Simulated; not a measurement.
Surface energy of the (110) surface of rock-salt TaC in its 1x1 cell (cut with top plane C + Ta, bottom plane C + Ta), outermost plane spacing 1.58 Å in the ideal cut, worked from total energies, which count from the potentials' own zero.

Computed with PBE (plane waves to 420 eV, PAW).

Set-up: 16 atoms, C8Ta8, 11.1 Å thick at the start; mesh 12x9x1; 0.1 eV smearing; dipole correction on; all atoms relaxed; held to the start's symmetry, so lower structures may exist; no spin, no spin-orbit, no U.

```
quantity                                              value
-------------------------------------------  --------------
slab, C8Ta8                                  -81469.3220 eV
bulk cell, CTa, on the slab's in-plane mesh  -10184.3819 eV
area of one face                                  14.164 Å²
```

### Question
What surface energy follows, as the mean over the slab's two faces?

### Answer
the slab holds N = 8 bulk cells, so E(slab) − N·E(bulk) = 5.733 eV. Divided by 2A = 28.33 Å² this is 202.4 meV/Å², and with 1 eV/Å² = 16.02 J/m², γ = 3.24 J/m².
